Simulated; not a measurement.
A 96-atom cell of B on the Zn site in wurtzite ZnO, charge +1, off equilibrium (a step of a relaxation). Calculation: PBE, PAW (plane waves to 420 eV). 2×2×2 shifted k-points, no spin polarisation. The relaxation began from host sites, with small random moves. Other starts of this defect can end lower.

```
96
Lattice="9.838 0.000 0.000 0.000 11.360 0.000 0.000 0.000 10.588" Properties=species:S:1:pos:R:3 pbc="T T T"
B      0.007     1.913     5.274
Zn     0.021     3.758     2.626
Zn     1.622     0.923     2.651
Zn     1.671     4.734     5.290
O     -0.009     1.866     1.987
O     -0.014     3.407     4.744
O      1.371     1.096     4.741
O      1.626     4.727     2.008
Zn    -0.001     1.881    10.587
Zn    -0.003     3.761     7.939
Zn     1.594     0.977     7.895
Zn     1.638     4.729    10.574
O      0.020     1.883     6.947
O      0.003     3.774     9.919
O      1.630     0.955     9.906
O      1.610     4.728     7.270
Zn    -0.005     7.564     5.288
Zn    -0.007     9.461     2.635
Zn     1.642     6.627     2.629
Zn     1.598    10.432     5.273
O      0.000     7.575     2.004
O      0.009     9.453     4.661
O      1.633     6.602     4.643
O      1.635    10.421     2.013
Zn    -0.004     7.571    10.575
Zn     0.009     9.466     7.939
Zn     1.634     6.627     7.935
Zn     1.641    10.419    10.581
O     -0.004     7.575     7.295
O      0.004     9.471     9.944
O      1.639     6.620     9.937
O      1.640    10.448     7.275
Zn     3.224     1.903     5.273
Zn     3.285     3.785     2.627
Zn     4.921     0.948     2.637
Zn     4.925     4.740     5.285
O      3.263     1.882     2.015
O      3.276     3.786     4.614
O      4.911     0.955     4.655
O      4.923     4.732     1.998
Zn     3.276     1.890    10.581
Zn     3.282     3.791     7.936
Zn     4.912     0.949     7.933
Zn     4.920     4.736    10.572
O      3.248     1.901     7.278
O      3.277     3.789     9.939
O      4.920     0.952     9.944
O      4.917     4.737     7.287
Zn     3.278     7.577     5.287
Zn     3.287     9.462     2.638
Zn     4.918     6.624     2.633
Zn     4.917    10.404     5.287
O      3.275     7.575     1.999
O      3.255     9.493     4.649
O      4.916     6.633     4.643
O      4.916    10.414     2.002
Zn     3.279     7.572    10.572
Zn     3.269     9.474     7.929
Zn     4.915     6.635     7.932
Zn     4.921    10.415    10.580
O      3.275     7.576     7.292
O      3.279     9.468     9.939
O      4.922     6.629     9.936
O      4.918    10.420     7.288
Zn     6.543     1.897     5.314
Zn     6.556     3.787     2.641
Zn     8.201     0.977     2.683
Zn     8.249     4.677     5.285
O      6.571     1.880     2.014
O      6.557     3.764     4.631
O      8.522     1.110     4.766
O      8.217     4.718     2.017
Zn     6.564     1.894    10.582
Zn     6.555     3.798     7.940
Zn     8.185     0.925     7.896
Zn     8.203     4.729    10.585
O      6.573     1.910     7.304
O      6.560     3.782     9.942
O      8.206     0.954     9.909
O      8.217     4.714     7.304
Zn     6.570     7.575     5.279
Zn     6.554     9.466     2.635
Zn     8.196     6.626     2.636
Zn     8.248    10.450     5.285
O      6.559     7.571     2.002
O      6.582     9.490     4.649
O      8.210     6.580     4.652
O      8.198    10.431     2.018
Zn     6.556     7.574    10.582
Zn     6.554     9.460     7.934
Zn     8.193     6.621     7.933
Zn     8.198    10.416    10.588
O      6.559     7.571     7.283
O      6.561     9.473     9.942
O      8.195     6.622     9.943
O      8.189    10.399     7.290
```

Problem. Which atoms (counted from 1) feel the largest forces, and how much energy is released from this step to the end of the relaxation?

Solution. 
| atom | Fx | Fy | Fz | size (eV/Å) |
|---|---|---|---|---|
| O7 | -1.43 | 0.95 | 0.52 | 1.79 |
| O13 | -0.26 | 0.17 | -1.72 | 1.75 |
| O6 | 0.27 | -1.52 | 0.62 | 1.67 |
| O71 | 1.15 | 0.82 | 0.53 | 1.51 |
From this step on, relaxation lowers the energy by 0.54 eV.
